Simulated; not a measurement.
Band offsets of CdO less CaO at a (001) junction, both in the rock salt type on the lattice of CdO, plain interfaces, from a 4/6 superlattice relaxed at PBE. Every level ran on that geometry; hybrids on coarser meshes.

Levels used, each named beside its values: PBE (plane waves to 420 eV, PAW); HSE06 (plane waves to 420 eV, PAW); HSE06 with spin-orbit coupling (plane waves to 420 eV, PAW). Geometries and values that name no level are of the first. Values not marked SOC have no spin–orbit coupling; PBE gaps are too small against experiment. Its k-point mesh 9×9×2, Fermi–Dirac width 0.01 eV. HSE06 ran on meshes of its own (6×6×4, 5×5×1, 5×5×4); its edges and gaps are taken over the mesh and over extra points off it, mostly where PBE has its edges.

```tsv
level	valence offset (eV)	conduction offset (eV)	alignment
HSE06	+0.32	-4.17	–
HSE06+SOC	+0.32	-4.16	type I
```

Task: Why is there no PBE row?

Result: PBE closes the gap, or all but closes it, in a layer or in the superlattice, so band counts don't tell its edges and its line-up can't be trusted.
